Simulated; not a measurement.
## A computed series for ZrV2: pressure series

Start from ZrV2 in the cubic Laves (MgCu2 type) structure (space group Fd-3m, No. 227; a = 7.257 Å).

Cell and atoms are relaxed at each pressure.

Level of theory: PBEsol/PAW, no spin-orbit coupling.

Notes on the quantities. enthalpy: H = E + PV relative to the base's energy.

```
change                 enthalpy  shortest interatomic distance
----------------  -------------  -----------------------------
base                          –                       256.6 pm
pressure −2 GPa   -0.20 eV/atom                       257.7 pm
pressure −1 GPa   -0.10 eV/atom                       257.1 pm
pressure 0.3 GPa  +0.03 eV/atom                       256.4 pm
pressure 0.7 GPa  +0.07 eV/atom                       256.2 pm
pressure 1.5 GPa  +0.15 eV/atom                       255.7 pm
pressure 3 GPa    +0.29 eV/atom                       254.9 pm
pressure 5 GPa    +0.49 eV/atom                       253.9 pm
pressure 7.5 GPa  +0.73 eV/atom                       252.7 pm
pressure 10 GPa   +0.96 eV/atom                       251.5 pm
```

Load acts through the strain it causes; cell and atoms are relaxed under it. Whether these cells are dynamically stable was not tested. Competing high-pressure phases were not computed. Seeded moments were not kept for the base. The final runs are not spin-polarised.
